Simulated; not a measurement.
**(Hf,Zr)O2: HfZrO₄**

A 48-atom cell of (Hf,Zr)O2 started in the tetragonal zirconia type structure, site fractions Hf 0.500, Zr 0.500, short-range order 0.00 among the nearest mixed sites of the first mixed sublattice (0 is random, a negative value favours unlike neighbours), space group P1 at the end.

Method: PBE (plane waves to 420 eV, PAW). Spin–orbit coupling is left out; PBE gaps are too small against experiment. Its k-point mesh 3×3×2, Fermi–Dirac width 0.01 eV.

- volume per atom: 11.47 Å³
- O–Zr bonds (within 1.22 times the sum of covalent radii): 2.253 Å on average, from 2.073 to 2.463 (64)
- Hf–O bonds (within 1.22 times the sum of covalent radii): 2.246 Å on average, from 2.066 to 2.464 (64)
- structure type: still tetragonal zirconia after relaxation, slightly distorted by the mixing: eight O around each cation, and neighbouring columns of O shifted in opposite directions along the long axis
- PBE gap over the mesh and listed points off it: 4.26 eV

```
CELL_PARAMETERS angstrom
      7.22869     0.00015     0.00015
      0.00015     7.22259    -0.00320
      0.00022    -0.00465    10.54494
ATOMIC_POSITIONS crystal
  Zr 0.24871 0.24920 0.25012
  Zr 0.25148 0.25066 0.74883
  Zr 0.24867 0.74859 0.25021
  Hf 0.25128 0.75014 0.75010
  Hf 0.74866 0.24903 0.24920
  Zr 0.75148 0.25056 0.74902
  Hf 0.74869 0.74840 0.24924
  Hf 0.75134 0.75005 0.74978
  Zr 0.00132 0.99840 0.99952
  Hf 0.99877 0.99976 0.49949
  Zr 0.00087 0.49889 0.99905
  Hf 0.99836 0.50032 0.49988
  Zr 0.50185 0.99795 0.00001
  Zr 0.49946 0.99938 0.49996
  Hf 0.50139 0.49844 0.99937
  Hf 0.49873 0.49993 0.49851
  O  0.25338 0.99886 0.15307
  O  0.25297 0.99918 0.65322
  O  0.25326 0.49894 0.15246
  O  0.25137 0.50094 0.65258
  O  0.75142 0.99881 0.15363
  O  0.75265 0.99931 0.65274
  O  0.75214 0.49880 0.15328
  O  0.75499 0.50069 0.65263
  O  0.24880 0.00057 0.40341
  O  0.25148 0.99713 0.90289
  O  0.24884 0.50063 0.40339
  O  0.25219 0.50090 0.90295
  O  0.74987 0.00086 0.40274
  O  0.75165 0.99767 0.90240
  O  0.74934 0.50077 0.40311
  O  0.75052 0.50049 0.90276
  O  0.00167 0.24868 0.09631
  O  0.00242 0.24959 0.59535
  O  0.00154 0.74896 0.09666
  O  0.00232 0.75067 0.59587
  O  0.50473 0.24953 0.09601
  O  0.50214 0.25140 0.59594
  O  0.50480 0.74767 0.09627
  O  0.50263 0.74856 0.59634
  O  0.99843 0.25072 0.34610
  O  0.00160 0.25016 0.84619
  O  0.99840 0.75003 0.34639
  O  0.00127 0.74865 0.84551
  O  0.49998 0.25180 0.34618
  O  0.50140 0.25046 0.84638
  O  0.49999 0.74929 0.34634
  O  0.50156 0.74875 0.84562
```
